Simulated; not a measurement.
Li3OCl (antiperovskite; a metastable compound), cell Li81Cl27O27, started from the crystal [in the run: it stayed crystalline; mean temperature 296 K (target 300 K)]; MD at a mean temperature of 296 K and a mean pressure of -0.1 GPa, 1.5 ps sampled (in preparation the cell's shape was held), k-points: Γ only, no spin polarisation or spin-orbit coupling.

Prepared at the same level. Nuclei are classical, so zero-point motion is missing. On the run's last frame a denser k-mesh moved the forces by 0.002 eV/Å rms, the static pressure by -0.06 GPa and the free energy by -2 meV/atom, which is about how far such values are converged. Warnings of the run: stress scf threshold loose, symmetry auto disabled.

Give the first peak of g(Cl-Li); first peak of g(Li-O); first peak of g(O-O); coordination of Li (bonds up to Li-O 2.82 Å); first peak of g(Li-Li) at the level PBE.


The first peak of g(Cl-Li) is 2.72 Å, height 5.1, the first peak of g(Li-O) comes out as 1.95 Å, height 11.1 and the first peak of g(O-O) comes out as 3.92 Å, height 7.2. The coordination of Li (bonds up to Li-O 2.82 Å) is 2.00 (2-fold 100 %) and the first peak of g(Li-Li) is 2.77 Å, height 4.7.
